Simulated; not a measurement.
Starting structure for a constructed model of the (111) surface of fcc Ir, a layer of Ti in place of the third plane (bottom of the slab: a bare face, its two planes held).

```
CELL_PARAMETERS angstrom
      2.73720     0.00000     0.00000
     -1.36860     2.37048     0.00000
      0.00000     0.00000    27.50000
ATOMIC_POSITIONS crystal
  Ir 0.33333 0.66667 0.29268
  Ir 0.66667 0.33333 0.37395
  Ir 0.00000 0.00000 0.45522
  Ti 0.33333 0.66667 0.54063
  Ir 0.66667 0.33333 0.62605
  Ir 0.00000 0.00000 0.70732
```

The numbers are results of PBE (plane waves to 420 eV, PAW), not measurements.

Set-up: 6 atoms, 11.4 Å thick at the start with caps and adatoms (thin: gaps and levels are the slab's own); mesh 16x16x1; 0.1 eV smearing; dipole correction on; 2 atoms held, the rest relaxed; start symmetry kept, larger cells not searched; no spin, no spin-orbit, no U. Held atoms (counted from 1): 1, 2.

**Question.** Which atoms move most when this structure relaxes, how far, and what energy is gained?

**Answer.** the energy falls by 0.095 eV. In PBE it lies 0.67 eV a 1x1 cell over the lowest computed structure of the same composition (a layer of Ti in place of the second plane). Moves over a fifth of the largest (Å, atoms counted from 1):

```
atom    Δx    Δy     Δz
----  ----  ----  -----
Ir5   0.00  0.00  -0.22
Ir6   0.00  0.00  -0.19
Ti4   0.00  0.00  -0.08
Ir3   0.00  0.00   0.05
```

Path of the relaxation:

```tsv
step	E − E_final (eV)	largest force component (eV/Å)
1	0.095	0.729
2	0.013	0.410
3	0.004	0.192
4	0.000	0.008
5	0.000	0.008
```
